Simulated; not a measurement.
Worked calculations on one periodic cell of amorphous B30O45: B30O45, 75 atoms, volume 871.8 Å³, made by a melt-quench on the CHGNet potential and relaxed with DFT. O atoms were pushed apart under 1.9 Å during the dynamics, to hinder bonds among them. It is a model cell: composition and starting density were chosen by hand, and all elements were melted together. Cycles of charging were run to anneal it. All values below come from PBE-D3(BJ), scalar-relativistic without spin-orbit coupling (plane waves to 420 eV, PAW). Sampling: a 2×2×2 Γ-centred mesh; Fermi-Dirac width 0.02 eV; no spin polarisation. Its volume was relaxed, its shape was held as a cube, and it stands at a mean pressure of 0.0 GPa with stress components up to 2.1 GPa; the relaxation ran on the zone centre alone. Its density went from a set 2.08 to 1.99 g/cm³. The cell is small and was quenched far faster than a real film, so it is one sample of the glass.

Task: Count formal charges (B +3, O -2). What does the count lead one to expect at the Fermi level, and what does the calculation give?

Result: 30 × (+3) + 45 × (-2) = 0. The charges balance, so the anion-derived valence states can be full and a gap can open. On this mesh the highest filled and lowest empty level lie 5.88 eV apart, the PBE gap of this cell.

Four energies for an added electron at PBE on the zone centre alone (charged cells in a uniform background, spin-polarised): neutral at the neutral geometry -30281.994 eV; charged at the neutral geometry -30275.367 eV; charged and relaxed -30276.165 eV; neutral at the charged geometry -30279.810 eV.

Task: Find the two relaxation energies and their sum, the reorganisation energy.

Result: On charging: -30275.367 − (-30276.165) = 0.798 eV. On discharging: -30279.810 − (-30281.994) = 2.184 eV. The sum is 2.982 eV. The carrier's level spreads over 6 of the 75 atoms' worth, so it counts as partly localised, most on one B atom with neighbours O 1.36 Å, O 1.37 Å, O 1.37 Å (neutral geometry). The values are uncorrected: the image energy of a point charge in this cell, 2.84 × 14.40 / (2 × 9.6) = 2.1 eV before screening, is screened by electrons alone at the fixed geometry and by ions too after relaxing, and the carrier can be spread before it relaxes, so the term on charging can be off by up to that value times 1/ε∞, which is of the order of 1 eV here, since boron oxide glass has a low ε∞. The term on discharging compares two neutral cells, so it holds no image energy and is touched only through the geometry relaxed with the charge. PBE's self-interaction favours spread-out carriers, so a hybrid can localise more.
